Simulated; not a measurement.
```
CELL_PARAMETERS angstrom
      2.52530     0.00004    -0.03506
      1.26270     2.18713    -0.01001
      0.37118    -0.09233    25.00569
ATOMIC_POSITIONS crystal
  C  0.17442 0.49167 0.02519
  C  0.17380 0.49187 0.08439
  C  0.50690 0.82528 0.10587
  C  0.50615 0.82548 0.16769
  C  0.83924 0.15889 0.18832
  C  0.83849 0.15912 0.25017
  C  0.17159 0.49252 0.27079
  C  0.17082 0.49271 0.33264
  C  0.50392 0.82610 0.35325
  C  0.50320 0.82625 0.41510
  C  0.83631 0.15963 0.43574
  C  0.83560 0.15981 0.49755
  C  0.16872 0.49318 0.51903
  C  0.16813 0.49331 0.57823
  Cu 0.50115 0.82657 0.63035
  Cu 0.83654 0.15800 0.71743
  Cu 0.17205 0.49050 0.80171
  Cu 0.50728 0.82370 0.88599
  Cu 0.84151 0.15810 0.97308
```

The first 14 atoms are the substrate (C-dia), the rest the film (Cu).

All values below come from PBE (plane waves to 420 eV, PAW). Spin–orbit coupling is left out; the runs are not spin-polarised; PBE gaps are too small against experiment. Its k-point mesh 14×14×1, Fermi–Dirac width 0.05 eV.

Problem. Describe the bonding at the interfaces and give the barriers.

Solution. A periodic stack without vacuum, fcc Cu (1 1 1) on diamond (1 1 1) (film strained to the substrate, faces as cut): substrate slab C14, film Cu5, surface cells [[-1, 1], [-1, 0]] and [[0, -1], [1, -1]], film strained by -1.6 and -1.6 %, faces C/C and Cu/Cu as cut. The diamond is cut through its bilayers, so each outermost C has one C neighbour and three broken bonds, which point to Cu; the usual (1 1 1) face has one broken bond per surface atom. This is one registry, relaxed from its own start, and not shown to be the most stable.
```
Quantity                                                                                  Result
-------------------------------------------------------------------------------  ---------------
interface area                                                                            5.5 Å²
period                                                                                   25.01 Å
gaps between the outermost planes at the two interfaces                          1.30 and 1.30 Å
C–Cu contacts across the interfaces within 1.22 times the sum of covalent radii   6, mean 1.96 Å
hole barrier (PBE)                                                                       1.44 eV
electron barrier (PBE)                                                                   2.69 eV
```
